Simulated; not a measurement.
Start of a relaxation of an H-capped BN nanowire along [111], 14 atoms a period besides the caps:

```xyz
32
Lattice="16.5000 0.0000 0.0000 0.0000 15.5000 0.0000 0.0000 0.0000 6.2873" Properties=species:S:1:pos:R:3 pbc="T T T"
B      6.7068     7.7500     2.0958
N      6.7068     7.7500     3.6676
B      7.4478     6.4666     4.1916
N      7.4478     6.4666     5.7634
B      7.4478     9.0334     4.1916
N      7.4478     9.0334     5.7634
B      8.1887     7.7500     0.0000
N      8.1887     7.7500     1.5718
B      8.9297     6.4666     2.0958
N      8.9297     6.4666     3.6676
B      8.9297     9.0334     2.0958
N      8.9297     9.0334     3.6676
B      9.6707     7.7500     4.1916
N      9.6707     7.7500     5.7634
H      6.1505     6.7865     1.7025
H      6.1505     8.7135     1.7025
H      5.7168     7.7500     4.0176
H      6.8915     5.5031     3.7982
H      6.4578     6.4666     6.1134
H      7.9427     5.6093     6.1134
H      6.8915     9.9969     3.7982
H      6.4578     9.0334     6.1134
H      7.9427     9.8907     6.1134
H      8.3734     5.5031     1.7025
H     10.0422     6.4666     1.7025
H      9.4247     5.6093     4.0176
H      8.3734     9.9969     1.7025
H     10.0422     9.0334     1.7025
H      9.4247     9.8907     4.0176
H     10.7832     7.7500     3.7982
H     10.1656     6.8927     6.1134
H     10.1656     8.6073     6.1134
```

Calculation: PBE (plane waves to 420 eV, PAW). Mesh 1×1×6. No spin polarisation. Isolated but for its images some 11 Å away. An idealised model, cut from the bulk lattice. Fermi–Dirac width 0.02 eV. Atoms and the period are free.

Problem. What does it relax into, and how much energy is released?

Solution. The free energy falls by 0.862 eV a period.

```xyz
32
Lattice="16.5000 0.0000 0.0000 0.0000 15.5000 0.0000 0.0000 0.0000 6.4044" Properties=species:S:1:pos:R:3 pbc="T T T"
B      6.6919     7.7500     2.1233
N      6.7432     7.7500     3.7233
B      7.4328     6.4408     4.2474
N      7.4642     6.4954     5.8498
B      7.4328     9.0592     4.2474
N      7.4642     9.0046     5.8498
B      8.1886     7.7500     0.0646
N      8.1888     7.7500     1.5946
B      8.9373     6.4537     2.1233
N      8.9115     6.4982     3.7233
B      8.9373     9.0463     2.1233
N      8.9115     9.0018     3.7233
B      9.7005     7.7500     4.2475
N      9.6374     7.7500     5.8498
H      6.0922     6.7419     1.7618
H      6.0922     8.7581     1.7618
H      5.7582     7.7500     4.0001
H      6.8520     5.4346     3.9022
H      6.5187     6.4542     6.2526
H      7.9011     5.6559     6.2528
H      6.8520    10.0654     3.9022
H      6.5187     9.0458     6.2526
H      7.9011     9.8441     6.2528
H      8.3643     5.4302     1.7618
H     10.1103     6.4384     1.7620
H      9.4039     5.6451     4.0002
H      8.3643    10.0698     1.7618
H     10.1103     9.0616     1.7620
H      9.4039     9.8549     4.0002
H     10.8624     7.7500     3.9024
H     10.1458     6.9518     6.2529
H     10.1458     8.5482     6.2529
```
